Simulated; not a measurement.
The starting structures come from a database of crystals and need not be the phases stable at ambient conditions.

 Where the default PAW files enter, the runs use the earlier of the program's two default sets.

By LDA and PBEsol, the system below comes out a metal.

Here is the system:

```xyz
2
Lattice="3.4388 0.0000 0.0000 0.0143 4.8525 0.0000 -1.7096 -0.0051 1.7194" Properties=species:S:1:pos:R:3 pbc="T T T"
P      0.0036     1.2159     0.0000
P      0.0107     3.6366     0.0000
```

Space group of this cell: P2/m. The cell is taken as given; by PBEsol its mean pressure is -1.3 GPa.

G/A is the ballistic conductance per area of the perfect crystal. The current runs along the normal of the first two printed vectors. The k-mesh across it has 28 × 20 points (26 × 20 where the lengths across are scaled by 1.02), and its convergence wasn't tested, so differences of about 0.01 in G/A may be noise. All runs by the program, plane waves and PAW, without spin-orbit coupling; the base is PBEsol.

| run | mean pressure (GPa) | G/A, both spins (10¹⁵ S/m²) |
|---|---|---|
| base | -1.3 | 1.39 |
| all lengths scaled by 0.98 | 6.9 | 1.43 |
| all lengths scaled by 1.02 | -7.2 | (withheld) |
| lda in place of pbesol | -2.6 | 1.40 |
| lengths across the current scaled by 0.98, ions clamped | 4.0 | 1.43 |
| lengths across the current scaled by 1.02, ions clamped | -5.5 | (withheld) |
| lengths along the current scaled by 0.97, ions clamped | 2.5 | 1.40 |
| lengths along the current scaled by 1.03, ions clamped | -4.3 | 1.42 |

What belongs in the gaps?


- all lengths scaled by 1.02, G/A, both spins (10¹⁵ S/m²): 1.38
- lengths across the current scaled by 1.02, ions clamped, G/A, both spins (10¹⁵ S/m²): 1.38
